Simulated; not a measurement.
Results of HSE06 form with 20 % exact exchange (plane waves, PAW) for AlN (Fm-3m, No. 225; start mp-1330; another space group than a measured phase of this formula).

Run with plane-wave cutoff 460 eV, 10×10×10 k mesh, Fermi–Dirac smearing 0.01 eV, scalar-relativistic PAW data made under PBE.

Cell (relaxed with PBEsol):

```cif
data_Al4N4
_chemical_formula_sum 'Al4 N4'
_space_group_name_H-M_alt 'Fm-3m'
_space_group_IT_number 225
_space_group_name_Hall '-F 4 2 3'
_cell_length_a 4.04530
_cell_length_b 4.04530
_cell_length_c 4.04530
_cell_angle_alpha 90.000
_cell_angle_beta 90.000
_cell_angle_gamma 90.000
loop_
_atom_site_label
_atom_site_type_symbol
_atom_site_symmetry_multiplicity
_atom_site_Wyckoff_symbol
_atom_site_fract_x
_atom_site_fract_y
_atom_site_fract_z
_atom_site_occupancy
Al1 Al 4 b 0.50000 0.50000 0.50000 1
N1 N 4 a 0.00000 0.00000 0.00000 1
```
(The calculation used a cell of 2 atoms; values per cell refer to that cell.)

Estimate the band gap and smallest direct gap on the k points sampled that the calculation returns.


* **band gap**: 5.74 eV (on the SCF k mesh) (indirect)
* **smallest direct gap on the k points sampled**: 6.87 eV

Note: cell and atoms aren't relaxed at this level (pressure -1.5 GPa).

The result took very roughly 60 core-seconds.

A start named mp-… is a Materials Project structure, which can be a computed phase never made.

The program is an electronic-structure code.
